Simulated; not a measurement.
A calculation on CdI2 (P6₃mc, No. 186, 6 atoms in the cell; start mp-28248; the layered 4H polytype, a measured phase) returned lattice constant a 4.242 Å, lattice parameter c 13.657 Å, equilibrium volume per atom 35.47 Å³/atom.

**Question.** Which level of theory produced these numbers?
A) PBEsol
B) PBE-D3(BJ)
C) LDA
D) PBE

**Answer.** B, PBE-D3(BJ)

The others give: LDA 4.164 Å, 13.308 Å, 33.30 Å³/atom; PBEsol 4.221 Å, 13.950 Å, 35.88 Å³/atom; PBE 4.330 Å, 15.497 Å, 41.93 Å³/atom.

Unless a cell is named, each level is at its own relaxed cell (LDA 33.30, PBE 41.93, PBE-D3(BJ) 35.47, PBEsol 35.88 Å³/atom).

Caveats: the relaxation could not lower the start's symmetry, so the cell can be a saddle point above a distorted one (LDA, PBEsol, PBE, PBE-D3(BJ)). The program's density-functional and Hartree–Fock values are scalar-relativistic unless marked +SOC, with PAW data made under PBE.
